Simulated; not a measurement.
Band offset of SrTiO3/SrHfO3 (001) on SrHfO3 by the potential line-up, from a (001) superlattice of 4 unit cells of SrTiO3 and 4 of SrHfO3 (both in the cubic perovskite type), in-plane lattice that of SrHfO3 strained by +3 %; the cell holds Sr8O24Ti4Hf4 (SrHfO3 held in this type, which need not be the stable form; untilted and non-polar, as the cell's symmetry holds it, where a distortion can lie lower). The bulk edges are those of cells strained to this same in-plane lattice (4.275 Å) and relaxed along c; SrTiO3, whose own lattice is smaller, is stretched by much more than 3 %. Offsets are the edge of SrHfO3 less that of SrTiO3.

Levels used, each named beside its values: PBE (plane waves to 420 eV, PAW); HSE06 (plane waves to 420 eV, PAW). Geometries and values that name no level are of the first. Spin–orbit coupling is left out; the runs are not spin-polarised; PBE gaps are too small against experiment. Its k-point mesh 6×6×1, Fermi–Dirac width 0.01 eV. HSE06 ran on meshes of its own (5×5×5); its edges and gaps are taken over the mesh and over extra points off it, mostly where PBE has its edges.

```
quantity (eV)                                        SrTiO3  SrHfO3
---------------------------------------------------  ------  ------
valence edge over the bulk's mean potential (HSE06)   3.625   3.635
conduction edge over the same (HSE06)                 6.585   8.696
```

In the superlattice the mean electrostatic potential energy in SrHfO3 lies -0.175 eV against that in SrTiO3 (PBE).

Task: Work out the offsets and the type of alignment.

Result: Valence: 3.635 − (3.625) + (-0.175) = -0.17 eV. Conduction: 8.696 − (6.585) + (-0.175) = +1.94 eV. The junction is type I (straddling).
